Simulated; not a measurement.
Consider the following.

```
CuCl
1.0
    0.00000     2.58641     2.58641
    2.58641     0.00000     2.58641
    2.58641     2.58641     0.00000
Cu Cl
1 1
Direct
  0.00000   0.00000   0.00000
  0.25000   0.25000   0.25000
```

All values below come from PBEsol, rigid bands (plane waves, PAW, scalar-relativistic). Condition of this run: hydrostatic pressure 5 GPa (the target of the relaxation). Cell: cell and atoms relaxed with PBEsol, then loaded as said.

Question: What conductivity effective mass do dilute electrons have at 300 K?

Answer: 0.24 mₑ.

Question: And the band gap?

Answer: 0.70 eV at this level; semilocal functionals usually fall short of the measured gap.

Rigid bands, one relaxation time for all states, no polarons. Spin-orbit coupling is left out; it splits the top of the valence band, which changes the hole mass and lowers the gap slightly.
